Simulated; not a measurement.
A periodic cell of Au (fcc) whose third vector is tilted, so that it holds one planar fault; atoms relaxed along the normal.

```xyz
10
Lattice="4.1581 0.0000 0.0000 0.0000 2.9402 0.0000 0.0000 0.2450 14.7012" Properties=species:S:1:pos:R:3 pbc="T T T"
Au     0.0000     0.0000    13.9502
Au     2.0791     1.4701     0.7510
Au     0.0000     0.0000     2.2025
Au     2.0791     1.4701     3.6808
Au     0.0000     0.0000     5.1465
Au     2.0791     1.4701     6.6161
Au     0.0000     0.0000     8.0851
Au     2.0791     1.4701     9.5547
Au     0.0000     0.0000    11.0204
Au     2.0791     1.4701    12.4987
```

k-points: Γ-centred 10×14×3 mesh; occupations: Fermi-Dirac, 0.10 eV; spin polarisation not allowed. Scalar-relativistic, no spin-orbit coupling.

Problem. By how much is the crystal slipped, and what fault energy does the program with PBE give against the unslipped cell?

Solution. On the {110} plane the upper crystal moved by 1/12 of 1/2<110>, a shift of (0.00, 0.24) Å; the fault energy is 32 mJ/m² at the held height of the stack.
